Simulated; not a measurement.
## NH2 on the 1x1 (111) surface of fcc Ag, one in a 2x2 cell, started at the site 'top Ag'

Computed with PBE (plane waves to 420 eV, PAW).

Model: 19-atom slab, 7.1 Å thick at the start under the adsorbate (thin: gaps and levels are the slab's own), 6x6x1 mesh, Fermi-Dirac 0.1 eV, dipole correction, 8 atoms held, the rest relaxed; held to the start's symmetry, so lower structures may exist; spin-polarised, no spin-orbit, no U, no dispersion correction. The starting moment vanished. At the end it is bonded to Ag. In PBE this state lies 0.21 eV over the lowest of the starts that converged ('bridge Ag-Ag (span 2.9 Å)').

```json
{
 "adsorption energy against NH3(g) − ½ H2(g)": "1.16 eV",
 "work_function_of_the_top_face": "3.90 eV",
 "change_of_the_work_function": "-0.54 eV",
 "change_of_the_step_from_the_bottom_to_the_top_vacuum_level_against_the_clean_slab": "-0.56 eV",
 "energy_released_by_relaxation": "0.37 eV",
 "height of the binding atom over the mean of the host atoms within 0.3 Å of the top one": "3.276 bohr",
 "magnetic_moment_of_the_cell": "0.00 μB",
 "nearest_host_atoms_of_the_binding_atom": "Ag at 2.21 Å, Ag at 2.55 Å, Ag at 2.55 Å",
 "largest_move_of_a_host_atom": "0.10 Å",
 "note": "in the relaxation the adsorbate left its starting site by 1.4 Å",
 "cost": "roughly 70 core-minutes"
}
```

A negative adsorption energy means that the adsorbate is more stable on the surface than in its reference.
